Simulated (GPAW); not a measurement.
## Sensitivity of a calculation on Y2AlCo3 (R-3m, 6 atoms in the cell) to its settings

```
CELL_PARAMETERS angstrom
      2.72258     1.57188     3.97860
     -2.72258     1.57188     3.97860
      0.00000    -3.14377     3.97860
ATOMIC_POSITIONS crystal
  Y  0.62858 0.62858 0.62858
  Y  0.37142 0.37142 0.37142
  Al 0.00000 0.00000 0.00000
  Co 0.00000 0.50000 0.00000
  Co 0.00000 0.00000 0.50000
  Co 0.50000 0.00000 0.00000
```

Base run A: PBEsol, LCAO dzp, GPAW PAW datasets PBEsol (made by gpaw-setup) run with GPAW, self-consistent single point.

Its settings: mode = lcao; h = 0.2 Å; basis = dzp; xc = PBEsol; kpts = 4 4 4; mesh shift (steps) = 0 0 0; occupations.name = methfessel-paxton; occupations.width = 0.272 eV; occupations.order = 0; convergence.forces = 0.001 eV/Å; symmetry.symmorphic = false; symmetry.tolerance = 0.0005; maxiter = 120.

The starting cell comes from a database of computed structures (which also holds hypothetical and non-ambient phases and stackings), without a prior relaxation at this level. Its lattice was rescaled by a random factor within 2.5 % of one. Spin polarisation is off. Values carry the incompleteness of an atom-centred basis.

ΔF is the free energy per atom less that of run A. The h listed is the requested spacing. The code rounds it to a whole grid, here 20 points along each cell vector in run A, 16 in run C and 12 in run B, so the energy changes in steps with the grid and not smoothly with h.

```json
[
 {"run": "A", "h": "0.2 Å", "ΔF (meV/atom)": "0.00", "largest force (eV/Å)": "0.064"},
 {"run": "B", "h": "0.316 Å", "ΔF (meV/atom)": "580.7", "largest force (eV/Å)": "0.045"},
 {"run": "C", "h": "0.283 Å", "ΔF (meV/atom)": "94.7", "largest force (eV/Å)": "0.114"}
]
```

Run C against A: The free energy goes up by 94.7 meV/atom and the largest force goes from 0.064 to 0.114 eV/Å.

Run B against A: The free energy rises by 581 meV/atom and the largest force goes from 0.064 to 0.045 eV/Å.
